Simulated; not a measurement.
For ZnTe (zinc blende, F-43m, No. 216, in a hexagonal cell of 6 atoms; start mp-571195), LDA (plane waves, PAW) gives:

```
Property               Result
---------------  ------------
bulk modulus B0      55.7 GPa
cohesive energy  2.98 eV/atom
band gap              1.27 eV
```

**Question.** What does r²SCAN (PAW) give for the same quantities?

**Answer.** 
- bulk modulus: 49.8 GPa (drops by 11 %)
- cohesive energy: 2.44 eV/atom (drops by 0.54 eV/atom)
- band gap: 1.78 eV (increases by 0.51 eV)

Changes are worked out from the printed values.

Unless a cell is named, each level is at its own relaxed cell (LDA 26.93, r²SCAN 28.58 Å³/atom).

Levels without +SOC leave out spin–orbit coupling, which shifts energies and cells of such heavy elements.

Spin–orbit coupling is included only where a level's name says +SOC; with heavier elements it mostly lowers gaps and can invert bands. Density-functional gaps are differences of (generalised) Kohn–Sham levels.

Caveats: the bulk modulus is −V dP/dV from two relaxed cells at ±2 % in volume (LDA, r²SCAN). The program's density-functional and Hartree–Fock values are scalar-relativistic unless marked +SOC, with PAW data made under PBE.

A start named mp-… is a Materials Project structure, which need not be a measured phase.
